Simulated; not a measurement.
Take CdTe in the rock salt structure (space group Fm-3m, No. 225; relaxed with 0.1 eV smearing) as the base.

```xyz
2
Lattice="0.0000 3.0634 3.0634 3.0634 0.0000 3.0634 3.0634 3.0634 0.0000" Properties=species:S:1:pos:R:3 pbc="T T T"
Cd     0.0000     0.0000     0.0000
Te     3.0634     3.0634     3.0634
```

Cartesian axes are those of the cell as printed.

The values are results of PBE, without spin-orbit coupling, not measurements.

Modification: every lattice vector is shortened by 2.30 %, atoms relaxed at fixed cell.

Predict the stress tensor and what it implies for the stiffness.

Stress of the strained cell less that of the base (GPa, compression positive):
```
    3.8     0.0     0.0
    0.0     3.8     0.0
    0.0     0.0     3.8
```

Then B = −ΔP/(ΔV/V₀) with ΔV/V₀ = -0.0674 gives secant stiffness values (nonlinear terms included at this strain): B ≈ 57 GPa.

As a check, the harmonic strain energy −½ V₀ Δσ:ε is 24 meV/atom; the computed energy rise is 22 meV/atom.

Stability against distortions was not tested. The final runs are not spin-polarised. This is not the structure that CdTe has at room temperature and ambient pressure.
